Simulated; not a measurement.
Consider SnO₂ in the rutile structure (space group P4_2/mnm, No. 136; a = 4.828 Å, c = 3.238 Å). Axes: x, y, z lie along a, b, c of the conventional cell.

All numbers come from DFT with PBE, PAW potentials and a 420 eV plane-wave cutoff, scalar-relativistic without spin-orbit coupling.

Strains are applied to the cell and any free atomic positions relax; under stress the whole cell relaxes.

One change was made to it. Results:

```tsv
quantity	base	after
energy relative to the base (free energy F)	0 meV/atom	+11 meV/atom
shortest interatomic distance	3.948 bohr	3.895 bohr
```

What was done to the base?
A. isotropic strain −0.92 %
B. uniaxial stress, 0.5 GPa tension along x
C. uniaxial strain ε_zz = −2.69 %

C, uniaxial strain ε_zz = −2.69 %. For comparison, the energy relative to the base in the other runs: isotropic strain −0.92 % gives +5.5 meV/atom; uniaxial stress, 0.5 GPa tension along x gives +0.1 meV/atom.

Stability under load was not tested beyond the relaxation.
